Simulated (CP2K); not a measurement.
CP2K run on Li₂O (I4mm, 3 atoms in the cell): self-consistent single point

Method: LDA (Pade form), GPW, DZVP-MOLOPT-SR-GTH basis, GTH-PADE potentials (GTH_POTENTIALS) (CP2K).

Input:

```
&GLOBAL
  PROJECT scf
  RUN_TYPE ENERGY_FORCE
  PRINT_LEVEL MEDIUM
&END GLOBAL
&FORCE_EVAL
  METHOD Quickstep
  STRESS_TENSOR ANALYTICAL
  &DFT
    BASIS_SET_FILE_NAME BASIS_MOLOPT
    POTENTIAL_FILE_NAME GTH_POTENTIALS
    &QS
      METHOD GPW
      EPS_DEFAULT 1E-10
    &END QS
    &MGRID
      CUTOFF 450
      REL_CUTOFF 60
      NGRIDS 4
    &END MGRID
    &SCF
      SCF_GUESS ATOMIC
      EPS_SCF 1E-7
      MAX_SCF 100
      ADDED_MOS 4
      &DIAGONALIZATION
        ALGORITHM STANDARD
      &END DIAGONALIZATION
      &MIXING
        METHOD BROYDEN_MIXING
        ALPHA 0.2
        NBUFFER 8
      &END MIXING
      &SMEAR ON
        METHOD FERMI_DIRAC
        ELECTRONIC_TEMPERATURE [K] 232.09
      &END SMEAR
    &END SCF
    &KPOINTS
      SCHEME MONKHORST-PACK 4 4 4
      GAMMA_CENTERED T
    &END KPOINTS
    &XC
      &XC_FUNCTIONAL PADE
      &END XC_FUNCTIONAL
    &END XC
    &PRINT
      &MO
        EIGENVALUES T
        OCCUPATION_NUMBERS T
        NDIGITS 8
        FILENAME mo
        &EACH
          QS_SCF 0
        &END EACH
        ADD_LAST NUMERIC
      &END MO
      &MULLIKEN ON
      &END MULLIKEN
    &END PRINT
  &END DFT
  &SUBSYS
    &CELL
      A 3.25049900 0.00000000 0.00000000
      B 1.62525000 2.81501500 0.00000000
      C 1.62525000 0.93833800 2.65402100
      PERIODIC XYZ
    &END CELL
    &COORD
      Li       1.62524975     0.93833825     0.66350525
      Li       4.87574925     2.81501475     1.99051575
      O        0.03535568     0.02041262    -0.02886779
    &END COORD
    &KIND Li
      BASIS_SET DZVP-MOLOPT-SR-GTH
      POTENTIAL GTH-PADE-q3
    &END KIND
    &KIND O
      BASIS_SET DZVP-MOLOPT-SR-GTH
      POTENTIAL GTH-PADE-q6
    &END KIND
  &END SUBSYS
  &PRINT
    &FORCES ON
    &END FORCES
    &STRESS_TENSOR ON
    &END STRESS_TENSOR
  &END PRINT
&END FORCE_EVAL
```

The program printed (abridged):

```
 GLOBAL| Method name                                                        CP2K
 GLOBAL| Project name                                                        scf
 GLOBAL| Run type                                                   ENERGY_FORCE

 CELL| Volume [angstrom^3]:                                            24.284832
 CELL| Vector a [angstrom]:       3.250     0.000     0.000   |a| =     3.250499
 CELL| Vector b [angstrom]:       1.625     2.815     0.000   |b| =     3.250500
 CELL| Vector c [angstrom]:       1.625     0.938     2.654   |c| =     3.250499
 CELL| Angle (b,c), alpha [degree]:                                    59.999997
 CELL| Angle (a,c), beta  [degree]:                                    59.999989
 CELL| Angle (a,b), gamma [degree]:                                    59.999995
 CELL| Numerically orthorhombic:                                              NO
 CELL| Periodicity                                                           XYZ

 DFT| Spin restricted Kohn-Sham (RKS) calculation                            RKS
 DFT| Multiplicity                                                             1
 DFT| Number of spin states                                                    1
 DFT| Charge                                                                   0
 DFT| XC density smoothing                                                  NONE
 DFT| XC derivatives                                                          PW

 QS| Method:                                                                 GPW
 QS| Density plane wave grid type                        NON-SPHERICAL FULLSPACE
 QS| Number of grid levels:                                                    4
 QS| Density cutoff [a.u.]:                                                225.0
 QS| Multi grid cutoff [a.u.]: 1) grid level                               225.0
   [... lines left out ...]
 BRILLOUIN| Wavefunction type                                            COMPLEX
 BRILLOUIN| List of Kpoints [2 Pi/Bohr]                                       36
 BRILLOUIN| Number           Weight            X              Y              Z
 BRILLOUIN|     1           0.03125       -0.25000       -0.25000       -0.25000
 BRILLOUIN|     2           0.03125       -0.25000       -0.25000        0.00000
 BRILLOUIN|     3           0.03125       -0.25000       -0.25000        0.25000
   [... 33 lines left out ...]
 *******************************************************************************

 Extrapolation method: initial_guess

 Re-scaling the density matrix to get the right number of electrons
                  # Electrons              Trace(P)               Scaling factor
                           12                12.000                        1.000

 Number of electrons:                                                         12
 Number of occupied orbitals:                                                  6
 Number of molecular orbitals:                                                10

 Number of orbital functions:                                                 25
 Number of independent orbital functions:                                     25
 SCF WAVEFUNCTION OPTIMIZATION

  Step     Update method      Time    Convergence         Total energy    Change
     1 NoMix/Diag. 0.20E+00      -     1.53923194       -31.1877213966 -3.12E+01
     2 Broy./Diag. 0.20E+00      -     0.15458050       -29.3610740317  1.83E+00
     3 Broy./Diag. 0.20E+00      -     0.13261515       -30.4561287536 -1.10E+00
     4 Broy./Diag. 0.20E+00      -     0.09139007       -30.9510853309 -4.95E-01
     5 Broy./Diag. 0.20E+00      -     0.01954812       -30.7812930103  1.70E-01
     6 Broy./Diag. 0.20E+00      -     0.00622742       -30.8892291196 -1.08E-01
     7 Broy./Diag. 0.20E+00      -     0.00816386       -30.8870712078  2.16E-03
   [... 2 lines left out ...]
    10 Broy./Diag. 0.20E+00      -     0.00006866       -30.8910969402  1.27E-04
    11 Broy./Diag. 0.20E+00      -     0.00003412       -30.8910507420  4.62E-05
    12 Broy./Diag. 0.20E+00      -     0.00000078       -30.8910445533  6.19E-06
    13 Broy./Diag. 0.20E+00      -     0.00000205       -30.8910427440  1.81E-06
    14 Broy./Diag. 0.20E+00      -     3.5382E-09       -30.8910427046  3.94E-08
  *** SCF run converged in    14 steps ***

  Electronic density on regular grids:        -11.9999999988        0.0000000012
  Core density on regular grids:               11.9999999988       -0.0000000012
  Total charge density on r-space grids:       -0.0000000000
  Total charge density g-space grids:          -0.0000000000

  Overlap energy of the core charge distribution:               0.00000000000027
  Self energy of the core charge distribution:                -53.70620825800057
  Core Hamiltonian energy:                                     12.51834480226184
  Hartree energy:                                              17.34726696637069
  Exchange-correlation energy:                                 -7.05044621520762
  Electronic entropic energy:                                  -0.00000000000000
  Fermi energy:                                                 0.18395224166282

  Total energy:                                               -30.89104270457539
  Total energy (extrapolated to T->0):                        -30.89104270457539

                     Mulliken Population Analysis

 #  Atom  Element  Kind  Atomic population                           Net charge
       1     Li       1          2.501439                              0.498561
       2     Li       1          2.501439                              0.498561
       3     O        2          6.997123                             -0.997123
 # Total charge                             12.000000                  0.000000

 ENERGY| Total FORCE_EVAL ( QS ) energy [hartree]            -30.891042717993546

 FORCES| Atomic forces [hartree/bohr]
 FORCES|   Atom     x               y               z               |f|
 FORCES|      1  1.73579297E-03  1.00215756E-03 -1.41726961E-03   2.45478108E-03
 FORCES|      2  1.73579123E-03  1.00215723E-03 -1.41727055E-03   2.45478026E-03
 FORCES|      3 -3.47745712E-03 -2.00770551E-03  2.83933485E-03   4.91786659E-03
 FORCES| Sum    -5.87292019E-06 -3.39071437E-06  4.79468474E-06
 FORCES| Total atomic force                                       8.30524757E-06

 STRESS| Analytical stress tensor [bar]
 STRESS|                        x                   y                   z
 STRESS|      x       -4.72407242484E+04  -2.70750717784E+02   3.82784060559E+02
 STRESS|      y       -2.70750717784E+02  -4.69282854027E+04   2.21122858872E+02
 STRESS|      z        3.82784060559E+02   2.21122858872E+02  -4.70843557500E+04
 STRESS| 1/3 Trace                                            -4.70844551337E+04
```

The run converged in 14 iterations.

The starting cell has typed, rounded lattice constants, without a prior relaxation at this level. Its lattice was rescaled by up to half a per cent. One atom was moved a little off its site on purpose. Values carry the incompleteness of an atom-centred basis. With a pressure of about -5 GPa the cell is away from its equilibrium volume at this level.

Cost on one core of a shared machine: roughly 50 s.
